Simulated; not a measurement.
Competing configurations of Fe on the Ga site in beta Ga2O3, charge +1, each relaxed. Neighbours of the defect centre in Å:

A. started at the Ga(2) site: O 1.83, O 1.91, O 1.96, O 1.98, O 1.98, O 2.23
B. started at the Ga(1) site: O 1.78, O 1.81, O 1.81, O 1.82, Ga 3.12, Ga 3.12

The numbers are results of PBE, PAW (plane waves to 420 eV), not measurements. Set-up: 160-site cell; Γ-point k-points; host gap 2.00 eV; charged states image-corrected; no Hubbard U; zone-centre errors of half an eV possible; flagged in the runs: for some of the defects a host whose relaxation on this sampling wasn't shown to rest, a strain field that reaches the edge of the cell, zone-centre sampling.

A is the lowest of those found; B lies 0.078 eV above it. The first two lie within the error of this cell.
